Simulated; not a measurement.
# BeTe: response to strain and stress

Start from BeTe in the zinc blende structure (space group F-43m, No. 216; a = 5.6637 Å). Axes: x, y, z lie along the cube axes.

Strains are applied to the cell and any free atomic positions relax; under biaxial strain the out-of-plane vector relaxes too; under stress the whole cell relaxes.

Method: PBE (plane waves to 420 eV, PAW, no spin-orbit coupling).

Candidates:
(a) uniaxial stress, 1 GPa compression along x
(b) tensor shear ε_yz = −3.44 %
(c) biaxial strain −0.90 %, plane normal [111], relaxed out of plane
(d) biaxial strain +4.51 %, plane normal [001], relaxed out of plane
(e) strain tensor (xx, yy, zz, yz, xz, xy) = (+0.04, +0.55, −1.71, +0.38, −0.39, +0.12) %

Before the change:

Band gap: 2.03 eV

Problem. Order them by band gap, highest first.

Solution. (c) biaxial strain −0.90 %, plane normal [111], relaxed out of plane (1.96 eV), (a) uniaxial stress, 1 GPa compression along x (1.88 eV), (e) strain tensor (xx, yy, zz, yz, xz, xy) = (+0.04, +0.55, −1.71, +0.38, −0.39, +0.12) % (1.83 eV), (d) biaxial strain +4.51 %, plane normal [001], relaxed out of plane (1.62 eV), (b) tensor shear ε_yz = −3.44 % (1.52 eV)

Spin-orbit coupling, missing from the scalar runs, can matter with Te. Stability under load was not tested beyond the relaxation.

The program is a quantum-chemistry and plane-wave code.
